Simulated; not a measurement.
Unnamed-code run on the (001) slab of HfBrN (cut from a parent of space group no. 59; 6 atoms in the cell): self-consistent single point.

Method: PBEsol, default PAW files made with PBE (plane waves; the unnamed code).

```
HfBrN
1.0
    3.57603     0.00000     0.00000
    0.00000     4.12455     0.00000
    0.00000     0.00000    19.88690
Hf Br N
2 2 2
Direct
  0.50000   0.00000   0.54324
  0.00000   0.50000   0.45676
  0.50000   0.50000   0.35199
  0.00000   0.00000   0.64801
  0.50000   0.50000   0.51533
  0.00000   0.00000   0.48468
```

Reference input (self-consistent single point, DFT, PBEsol, plane waves, default PAW files made with PBE): basis.ecutwfc = 420 eV; kpoints.mp_grid.grid = 6 6 1; hamiltonian.xc = pbesol; hamiltonian.pseudopotentials = {kind: paw} (the program's default PAW files); scf.occupations.method = fermi_dirac; scf.occupations.width = 0.01 eV. This run's input differs from it in these lines:

Unnamed-code input:
```diff
@@ -13,3 +13,3 @@
 basis:
-  ecutwfc: 420.0
+  ecutwfc: 630.0
 kpoints:
```

Output, abridged:

```
SCF iter   1: F=—  HF=-37436.259947 eV  |F-HF|=—  |Δ(HF+E_count)|=         —  Δρ=5.85e-3  dr2=1.16e-1  ethr=1.77e-3  ⟨swp⟩=9.7  Hψ=3463  notcnv=0
all-band conjugate gradients solve this SCF's bands
preconditioner: auto → Resta (q_TF=auto, 2.178 Å⁻¹)
SCF iter   2: F=—  HF=-37436.239555 eV  |F-HF|=—  |Δ(HF+E_count)|=   2.04e-2  Δρ=2.33e-3  dr2=1.70e-2  ethr=1.53e-4  ⟨swp⟩=3.0  Hψ=1469  notcnv=0  defer=42
   [... lines left out ...]
SCF iter   5: F=—  HF=-37436.237089 eV  |F-HF|=—  |Δ(HF+E_count)|=   9.03e-5  Δρ=6.88e-5  dr2=1.82e-5  ethr=2.24e-7  ⟨swp⟩=2.1  Hψ=1276  notcnv=0  defer=42
SCF iter   6: F=—  HF=-37436.237161 eV  |F-HF|=—  |Δ(HF+E_count)|=   7.18e-5  Δρ=2.74e-5  dr2=1.98e-6  ethr=2.40e-8  ⟨swp⟩=2.6  Hψ=1437  notcnv=0  defer=42
SCF iter   7: F=—  HF=-37436.237164 eV  |F-HF|=—  |Δ(HF+E_count)|=   2.60e-6  Δρ=1.05e-5  dr2=3.29e-7  ethr=2.61e-9  ⟨swp⟩=2.0  Hψ=1254  notcnv=0  defer=42
SCF iter   8: F=-37436.237164 eV  HF=-37436.237164 eV  |F-HF|=9.24e-10  |Δ(HF+E_count)|=   1.06e-8  Δρ=1.62e-6  dr2=7.79e-9  ethr=1.32e-10  ⟨swp⟩=13.9  Hψ=3631  notcnv=0
SCF 1 converged in 8 iterations: F = -37436.237164 eV  dr2 = 7.79e-9
Free energy (F): -37436.237164 eV
Internal energy: -37436.237164 eV  (E = F + TS)
E sigma→0 (E₀):  -37436.237164 eV
Fermi energy:    1.180416 eV
--- Forces (eV/Å), atoms counted from 1 ---
  atom   1  Hf     0.00000000     0.00000000    -0.13707720
  atom   2  Hf     0.00000000     0.00000000     0.13707720
  atom   3  Br     0.00000000     0.00000000     0.22456552
  atom   4  Br     0.00000000     0.00000000    -0.22456552
  atom   5  N      0.00000000     0.00000000    -0.07538582
  atom   6  N      0.00000000     0.00000000     0.07538582
--- Stress (GPa, compression-positive) ---
       -1.268394       0.000000       0.000000
        0.000000      -0.947278       0.000000
        0.000000       0.000000      -0.875959
  P = ⅓ Tr σ = -1.0305 GPa (-10.305 kbar)
  The stress holds the Pulay correction. Without it, at fixed plane waves, as pw.x and ABINIT print it: P = -1.0327 GPa
```

The run converged in 8 iterations. Against the reference run the free energy drops by 2.9 meV/atom, the largest force hardly changes (0.224 to 0.225 eV/Å) and the gap on the mesh moves little (2.020 to 2.021 eV).

The starting cell comes from a database of computed structures (which also holds hypothetical and non-ambient phases and stackings), without a prior relaxation at this level. The slab is cut from that crystal, and its faces are unrelaxed. Its lattice was rescaled by up to half a per cent. Spin-orbit coupling is off. Spin polarisation is off, though cut faces can carry moments; a gap of a slab can lie between surface states.
